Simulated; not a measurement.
## TiB2: B → Si

The parent structure is TiB2 (space group P6/mmm, No. 191; a = 3.025 Å, c = 3.223 Å).

It is then changed as follows: Si takes the place of B on all its sites, then cell and atoms are relaxed.

Level of theory: r2SCAN, no spin-orbit coupling. Γ-centred 14×14×14 mesh, Fermi–Dirac width 0.05 eV, for the changed cell.

```tsv
quantity	base	changed	shift
volume per atom	8.51 Å³	14.70 Å³	+6.19 Å³
density	4.52 g/cm³	3.92 g/cm³	-0.60 g/cm³
c/a ratio	1.065	0.812	-0.253
space group	P6/mmm (No. 191)	P6/mmm (No. 191)	–
shortest interatomic distance	174.6 pm	229.4 pm	+54.74 pm
band gap	zero	zero	–
```

No phonon test of stability was made. As relaxed here, TiSi2 is a hypothetical phase, not in the database extracts checked. The final runs are not spin-polarised. TiSi2 kept the parent's space group and site arrangement on relaxing, but its cell changed shape markedly. TiSi2 has a high density of states at the Fermi level and may be magnetic at this level.
